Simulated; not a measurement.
(Hf,Si)O2: Hf3O8Si

A 24-atom cell of (Hf,Si)O2 started in the monoclinic (baddeleyite) structure, site fractions Hf 0.750, Si 0.250, short-range order +0.05 among the nearest mixed sites of the first mixed sublattice (0 is random, a negative value favours unlike neighbours), space group Pc at the end.

Computed with PBE (plane waves to 420 eV, PAW). Spin–orbit coupling is left out; PBE gaps are too small against experiment. Its k-point mesh 2×4×4, Fermi–Dirac width 0.01 eV.

| Property | Result |
|---|---|
| volume per atom | 11.06 Å³ |
| Hf–O bonds (within 1.22 times the sum of covalent radii) | 2.167 Å on average, from 2.031 to 2.340 (42) |
| O–Si bonds (within 1.22 times the sum of covalent radii) | 1.682 Å on average, from 1.649 to 1.699 (8) |
| check of the structure type | not passed: over a tenth of the atoms count other neighbours than the ideal type within 1.2 times their shortest bond (scaled by covalent radii), so no mixing enthalpy is given |
| PBE gap over the mesh and listed points off it | 4.03 eV |

```yaml
crystal:
  lattice:
    - [9.63236, 0.00000, -1.46836]
    - [0.00000, 5.07163, 0.00000]
    - [0.13577, 0.00000, 5.41185]
  atoms:
    - { symbol: Si, position: [0.12658, 0.46392, 0.73010] }
    - { symbol: Hf, position: [0.63170, 0.46551, 0.70677] }
    - { symbol: Hf, position: [0.34528, 0.53395, 0.29539] }
    - { symbol: Hf, position: [0.87594, 0.53142, 0.27119] }
    - { symbol: Hf, position: [0.34528, 0.96605, 0.79539] }
    - { symbol: Hf, position: [0.87594, 0.96858, 0.77119] }
    - { symbol: Si, position: [0.12658, 0.03608, 0.23010] }
    - { symbol: Hf, position: [0.63170, 0.03449, 0.20677] }
    - { symbol: O, position: [0.04124, 0.21573, 0.83509] }
    - { symbol: O, position: [0.51951, 0.20100, 0.87933] }
    - { symbol: O, position: [0.46774, 0.78376, 0.11920] }
    - { symbol: O, position: [0.99272, 0.83493, 0.12476] }
    - { symbol: O, position: [0.46774, 0.71624, 0.61920] }
    - { symbol: O, position: [0.99272, 0.66507, 0.62476] }
    - { symbol: O, position: [0.04124, 0.28427, 0.33509] }
    - { symbol: O, position: [0.51951, 0.29900, 0.37933] }
    - { symbol: O, position: [0.21809, 0.66310, 0.94307] }
    - { symbol: O, position: [0.73890, 0.74240, 0.96247] }
    - { symbol: O, position: [0.26370, 0.16878, 0.11504] }
    - { symbol: O, position: [0.77859, 0.24925, 0.01760] }
    - { symbol: O, position: [0.26370, 0.33122, 0.61504] }
    - { symbol: O, position: [0.77859, 0.25075, 0.51760] }
    - { symbol: O, position: [0.21809, 0.83690, 0.44307] }
    - { symbol: O, position: [0.73890, 0.75760, 0.46247] }
```
